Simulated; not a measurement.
**BAs under load (space group Imm2): band-edge transport data**

Data:

```
CELL_PARAMETERS angstrom
     -0.02671     2.39803     2.43479
      2.39803    -0.02671     2.43479
      2.37132     2.37132     0.00000
ATOMIC_POSITIONS crystal
  B  0.99912 0.99912 0.00088
  As 0.25088 0.25088 0.24912
```

All values below come from r2SCAN with spin-orbit coupling, rigid bands (plane waves, PAW). Condition of this run: biaxial stress in (110) of -6.4 GPa (compression positive) (the target of the relaxation). How the cell was made: cell and atoms relaxed with PBEsol, then loaded as said.

```json
{
  "band_gap": "1.16 eV",
  "electron conductivity mass (300 K, dilute)": "0.36 (x), 0.36 (y), 0.22 (z) mₑ",
  "hole conductivity mass (300 K, dilute)": "0.25 (x), 0.25 (y), 0.27 (z) mₑ",
  "effective density of states N_c (300 K)": "2.3e19 cm⁻³",
  "effective density of states N_v (300 K)": "4.8e18 cm⁻³",
  "density_of_states_mass_electrons": "0.95 mₑ",
  "density_of_states_mass_holes": "0.33 mₑ",
  "Seebeck coefficient, n-type 1e19 cm⁻³, 300 K": "-288 μV/K",
  "best n-type power factor at 300 K for τ = 10 fs (best axis; densities from 1e16 to 1e21 cm⁻³ tried, whether or not they can be reached)": "16.2 μW/(cm·K²) at 1e20 cm⁻³",
  "Seebeck coefficient, p-type 1e19 cm⁻³, 300 K": "176 μV/K",
  "best p-type power factor at 300 K for τ = 10 fs (best of x, y and z, not of all directions; densities from 1e16 to 1e21 cm⁻³ tried, whether or not they can be reached)": "7.6 μW/(cm·K²) at 3e20 cm⁻³"
}
```

Rigid bands; masses and Seebeck coefficients take one relaxation time τ for all states and one kind of carrier; polarons and phonon drag are left out. The masses come from the diagonal of the conductivity tensor along the Cartesian axes x, y and z. For holes its xy element is nearly as large as xx, so the equal x and y values hide a strong anisotropy: holes are much lighter along [110] than along [1-10]. Geometry: cell and atoms relaxed with PBEsol.
